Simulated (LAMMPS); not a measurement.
Consider SiC (zinc blende), 1000 atoms, at 3480 K and 0 GPa, heated as the crystal in molecular dynamics.

Method: classical MD, pair style edip/multi, file SiC.edip (LAMMPS).

Question: Predict the enthalpy per atom, the coordination number of C by Si, the first peak of g(r), C-Si.

Answer: the crystal melted in this run, so the values are those of the liquid. Enthalpy per atom: -4.694 ± 0.002 eV; coordination number of C by Si: 2.48 (counted to 2.54 Å); first peak of g(r), C-Si: 1.97 Å, height 3.1.

Caution: a run this short can hold a crystal over, or a liquid under, the potential's melting point.
